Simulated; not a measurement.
Starting geometry of a relaxation of a model of partly ordered Hf20O40 on rock-salt TiN (001), as a machine-learned potential (CHGNet) left it. It is a model cell: composition and starting density were chosen by hand.

```
Hf5Ti8N8O10
1.0
    8.49380     0.00000     0.00000
    0.00000     8.49380     0.00000
    0.00000     0.00000    19.58924
N Ti Hf O
32 32 20 40
Direct
  0.26225   0.27182   0.01518
  0.01416   0.02220   0.02339
  0.26584   0.77281   0.01935
  0.01437   0.52583   0.01962
  0.76076   0.26955   0.00928
  0.51328   0.02267   0.01917
  0.77368   0.77173   0.00894
  0.51139   0.52236   0.00888
  0.26701   0.02498   0.12519
  0.01516   0.27590   0.12514
  0.26711   0.52449   0.12461
  0.01683   0.77525   0.12741
  0.76578   0.02392   0.12463
  0.51590   0.27545   0.12461
  0.76469   0.52438   0.12327
  0.51855   0.77352   0.12500
  0.26887   0.27892   0.23386
  0.01870   0.02883   0.23515
  0.26922   0.77768   0.23561
  0.01820   0.53059   0.23232
  0.76694   0.27697   0.23246
  0.51931   0.02646   0.23306
  0.76818   0.77580   0.23317
  0.51893   0.52726   0.23375
  0.27136   0.03170   0.33676
  0.01913   0.28467   0.33826
  0.27024   0.53105   0.33937
  0.01891   0.79129   0.34698
  0.77145   0.02759   0.33836
  0.51858   0.27795   0.34417
  0.77156   0.52298   0.34185
  0.52164   0.77752   0.34980
  0.00982   0.27306   0.02317
  0.26360   0.01344   0.02203
  0.02050   0.77454   0.02643
  0.25912   0.52980   0.02188
  0.51316   0.26877   0.02293
  0.76629   0.01867   0.02146
  0.51282   0.77932   0.01957
  0.76828   0.52348   0.02033
  0.01597   0.02525   0.12826
  0.26682   0.27526   0.12548
  0.01551   0.52531   0.12626
  0.26914   0.77428   0.12841
  0.51697   0.02371   0.12655
  0.76413   0.27469   0.12457
  0.51634   0.52556   0.12426
  0.76590   0.77362   0.12518
  0.01808   0.27836   0.23144
  0.26857   0.02890   0.23271
  0.01845   0.78056   0.23526
  0.27028   0.52740   0.23244
  0.51778   0.27784   0.23343
  0.76917   0.02666   0.23245
  0.51917   0.77549   0.23384
  0.76657   0.52601   0.23202
  0.02304   0.04214   0.34083
  0.26260   0.28101   0.33962
  0.02160   0.52915   0.33421
  0.27040   0.78231   0.33887
  0.52011   0.02496   0.33604
  0.77448   0.27539   0.33697
  0.51809   0.52811   0.33791
  0.77018   0.77647   0.33622
  0.23821   0.52480   0.49014
  0.77276   0.25595   0.90028
  0.48530   0.83083   0.74561
  0.24104   0.25725   0.90990
  0.76825   0.58313   0.74031
  0.83345   0.48994   0.48263
  0.47691   0.25302   0.77592
  0.14051   0.53561   0.80787
  0.15826   0.69739   0.64121
  0.87573   0.21006   0.72821
  0.78378   0.78567   0.89646
  0.00716   0.81404   0.46065
  0.42549   0.06648   0.61363
  0.52772   0.78896   0.46349
  0.75811   0.87329   0.62163
  0.00729   0.13865   0.54273
  0.54105   0.45454   0.61903
  0.51167   0.25906   0.45383
  0.16602   0.92586   0.82402
  0.50297   0.54061   0.89530
  0.72522   0.38366   0.68294
  0.69663   0.78143   0.79480
  0.91271   0.72826   0.67594
  0.78438   0.01585   0.90917
  0.27721   0.30664   0.45246
  0.25801   0.32147   0.80702
  0.88301   0.09972   0.63730
  0.31418   0.86602   0.66675
  0.04733   0.04601   0.44736
  0.26096   0.51411   0.90536
  0.92947   0.42668   0.78005
  0.16869   0.53380   0.70834
  0.21300   0.08749   0.57738
  0.00956   0.37277   0.53571
  0.51498   0.02477   0.44326
  0.55373   0.88830   0.56177
  0.54146   0.76781   0.90955
  0.30076   0.72880   0.79827
  0.60763   0.99853   0.68555
  0.76857   0.73058   0.44874
  0.74906   0.51482   0.90413
  0.03420   0.56534   0.43538
  0.48891   0.53184   0.45873
  0.00648   0.73798   0.84469
  0.38801   0.02592   0.79088
  0.02625   0.05958   0.77032
  0.87627   0.92653   0.53740
  0.50309   0.28125   0.89711
  0.55415   0.49038   0.79201
  0.33110   0.55505   0.58826
  0.28037   0.76212   0.45610
  0.59392   0.67549   0.67498
  0.75474   0.28566   0.45042
  0.22628   0.01908   0.91055
  0.42277   0.26755   0.67797
  0.70885   0.55424   0.56240
  0.70702   0.18804   0.79852
  0.07110   0.68523   0.54721
  0.53286   0.24986   0.55877
  0.00538   0.28039   0.90692
```

Calculation: PBE, scalar-relativistic without spin-orbit coupling (plane waves to 420 eV, PAW). Sampling: a 2×2×1 Γ-centred mesh; Fermi-Dirac width 0.1 eV; no spin polarisation. The cell may change along c alone.

Cut-offs for bonds: N-N 1.70 Å, N-Ti 2.44 Å, N-Hf 2.71 Å, N-O 1.64 Å, Ti-Ti 3.12 Å, Ti-Hf 3.23 Å, Ti-O 2.49 Å, Hf-Hf 3.34 Å, Hf-O 2.80 Å, O-O 1.58 Å. Two cations that share two anions don't count as bonded, nor two that share one unless they lie closer than Ti-Ti 3.04 Å, Ti-Hf 3.15 Å, Hf-Hf 3.25 Å.

### Question
What does the relaxation do?

### Answer
The energy falls by 10 meV/atom in 16 steps, and the largest force component goes from 0.75 to 0.020 eV/Å. The run converged. The volume changes by +1.7 %, to 1437.5 Å³ (the energy change holds a step of up to some meV/atom where a fresh plane-wave basis is taken at the new cell). Stress components of up to 1.8 GPa stay. Mean coordination at one set of cut-offs (metal atoms count anions alone where O, N, F or Cl are present; crystal and film together): N 5.72 to 5.72, Ti 5.97 to 5.97, Hf 5.85 to 5.90, O 3.12 to 3.15.

### Question
How do the atoms move (Å, apart from the cell's own change and a common shift)?

### Answer

| atom | dx | dy | dz |
|---|---|---|---|
| O98 | -0.28 | -0.19 | 0.23 |
| O111 | 0.08 | -0.21 | 0.09 |
| Hf79 | -0.07 | -0.22 | -0.03 |
| O112 | 0.07 | 0.01 | 0.22 |
| O117 | -0.05 | 0.17 | -0.13 |
| Hf70 | 0.06 | -0.04 | 0.19 |
| O122 | -0.01 | -0.17 | -0.09 |
| Hf80 | -0.05 | -0.17 | 0.06 |
| O120 | -0.07 | 0.17 | 0.05 |
| O91 | 0.01 | -0.17 | 0.08 |
| O115 | -0.07 | 0.02 | -0.16 |
| N31 | -0.05 | 0.06 | -0.16 |
| O93 | -0.17 | -0.04 | -0.01 |
| Hf65 | 0.09 | 0.04 | -0.14 |
| O113 | 0.04 | -0.08 | 0.14 |
| O106 | -0.04 | -0.16 | -0.02 |
| O116 | -0.07 | -0.11 | 0.08 |
| O97 | 0.01 | -0.13 | -0.09 |
| O96 | 0.14 | 0.03 | 0.06 |
| O87 | -0.02 | -0.15 | -0.02 |
| O103 | -0.04 | -0.14 | -0.06 |
| Hf78 | 0.02 | 0.03 | -0.14 |
| Hf73 | 0.01 | -0.13 | -0.06 |
| O110 | 0.04 | 0.04 | 0.13 |
| O105 | 0.05 | 0.07 | 0.10 |
| O107 | 0.01 | 0.04 | -0.13 |
| O124 | 0.06 | 0.05 | 0.11 |
| Hf84 | 0.02 | 0.01 | 0.13 |
| O114 | 0.00 | -0.09 | -0.10 |
| O88 | 0.06 | 0.04 | 0.10 |
| Ti40 | 0.09 | 0.07 | 0.00 |
| O90 | 0.08 | 0.02 | 0.07 |
| O89 | -0.03 | 0.01 | -0.10 |
| O85 | -0.06 | -0.07 | 0.06 |
| O92 | -0.05 | -0.09 | 0.01 |
| N32 | -0.02 | 0.02 | -0.10 |
| Hf68 | 0.08 | 0.02 | 0.07 |
| O101 | 0.00 | 0.04 | 0.09 |
| Hf83 | 0.04 | 0.00 | 0.09 |
| O104 | 0.01 | 0.04 | -0.09 |
| O108 | 0.02 | 0.01 | 0.10 |
| Ti36 | -0.03 | 0.09 | 0.01 |
| O102 | 0.02 | 0.00 | 0.09 |
| O100 | -0.04 | -0.03 | -0.08 |
| O86 | -0.02 | -0.08 | 0.05 |
| O94 | 0.02 | 0.02 | 0.09 |
| N5 | 0.04 | 0.06 | 0.05 |
| Hf69 | -0.03 | -0.06 | 0.06 |
| Hf74 | 0.00 | -0.08 | 0.04 |
| Hf76 | 0.01 | -0.06 | -0.06 |
| N8 | 0.02 | 0.05 | 0.07 |
| Ti39 | 0.02 | 0.08 | -0.01 |
| Hf82 | -0.01 | 0.01 | -0.08 |
| Ti63 | -0.02 | 0.03 | -0.07 |
| Hf66 | 0.03 | 0.03 | 0.07 |
| Hf77 | 0.01 | -0.07 | -0.04 |
| O118 | 0.03 | 0.02 | 0.07 |
| Ti35 | 0.03 | 0.05 | 0.05 |
| N1 | 0.03 | 0.04 | 0.06 |
| O95 | 0.06 | -0.03 | -0.04 |
| O99 | 0.00 | 0.02 | -0.07 |
| N30 | -0.03 | 0.02 | -0.07 |
| Ti56 | -0.01 | 0.03 | -0.07 |
| N27 | -0.02 | 0.01 | -0.07 |
| Ti38 | 0.06 | 0.04 | 0.02 |
| N28 | -0.01 | -0.03 | -0.06 |
| N7 | 0.01 | 0.05 | 0.05 |
| O119 | -0.01 | -0.07 | -0.03 |
| Hf72 | 0.05 | 0.00 | 0.04 |
| N29 | -0.03 | 0.03 | -0.05 |
| Ti37 | 0.03 | -0.03 | -0.04 |
| Ti57 | -0.05 | 0.02 | -0.04 |
| Ti58 | -0.05 | 0.01 | -0.04 |
| Hf71 | 0.03 | 0.00 | -0.06 |
| O123 | -0.02 | 0.00 | -0.06 |
| Ti62 | 0.00 | 0.06 | -0.01 |
| Ti41 | 0.01 | 0.06 | 0.02 |
| Hf75 | -0.01 | 0.03 | 0.05 |
| Hf81 | 0.00 | -0.06 | -0.02 |
| N24 | -0.02 | 0.02 | -0.05 |
| Ti52 | -0.02 | 0.02 | -0.05 |
| Ti59 | -0.04 | -0.03 | -0.03 |
| O121 | 0.02 | -0.04 | 0.04 |
| Ti60 | -0.04 | 0.02 | -0.04 |
| N2 | 0.03 | 0.04 | 0.02 |
| Ti46 | 0.01 | 0.04 | -0.04 |
| Ti45 | 0.01 | 0.05 | 0.02 |
| Ti54 | -0.02 | 0.03 | -0.04 |
| N4 | 0.03 | 0.04 | 0.02 |
| N6 | 0.03 | 0.04 | 0.02 |
| Ti51 | -0.01 | 0.02 | -0.04 |
| Ti61 | -0.02 | 0.04 | -0.03 |
| Ti48 | -0.01 | 0.04 | -0.02 |
| Ti44 | 0.03 | 0.04 | 0.00 |
| N23 | -0.01 | 0.04 | -0.03 |
| Ti34 | -0.01 | 0.02 | 0.04 |
| Ti42 | 0.01 | 0.04 | -0.02 |
| Ti50 | -0.01 | 0.02 | -0.04 |
| N16 | -0.01 | 0.04 | -0.01 |
| N13 | 0.01 | 0.04 | 0.01 |
| N19 | -0.01 | 0.03 | -0.03 |
| N11 | 0.00 | 0.04 | -0.01 |
| N3 | 0.01 | 0.04 | 0.01 |
| N15 | 0.02 | 0.04 | -0.01 |
| N12 | 0.01 | 0.04 | -0.01 |
| Ti33 | 0.03 | 0.02 | -0.01 |
| Hf67 | -0.01 | -0.03 | 0.02 |
| N22 | -0.01 | 0.03 | -0.02 |
| N25 | -0.03 | 0.01 | -0.02 |
| Ti55 | -0.01 | 0.04 | 0.00 |
| N9 | 0.00 | 0.03 | 0.02 |
| N17 | -0.02 | 0.02 | -0.02 |
| Ti43 | 0.01 | 0.02 | 0.03 |
| N21 | 0.00 | 0.03 | -0.02 |
| N10 | 0.01 | 0.03 | 0.00 |
| Ti49 | -0.01 | 0.01 | -0.03 |
| Ti53 | -0.01 | 0.02 | -0.02 |
| N26 | -0.03 | 0.00 | -0.01 |
| N18 | -0.01 | 0.02 | -0.01 |
| N14 | 0.01 | 0.03 | 0.00 |
| Ti47 | 0.01 | 0.02 | 0.01 |
| O109 | 0.01 | 0.00 | -0.02 |
| N20 | -0.01 | 0.00 | -0.02 |
| Ti64 | 0.00 | 0.00 | -0.01 |
